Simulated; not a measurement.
A 2x2 cell of the 1x1 (100) surface of fcc Ir (the real clean face reconstructs), relaxed from a rattled start

These are PBE (plane waves to 420 eV, PAW) values and carry that method's errors.

Slab: 16 atoms, 5.7 Å thick at the start (thin: gaps and levels are the slab's own); k 5x5x1, smearing 0.1 eV, dipole-corrected; 8 atoms held, the rest relaxed; no spin, no spin-orbit, no U.

```yaml
work_function_of_the_top_face: 5.56 eV
energy_released_by_relaxation: 0.55 eV
energy_gained_against_the_symmetric_clean_supercell: 0.000 eV
cost: roughly 10 core-minutes
```
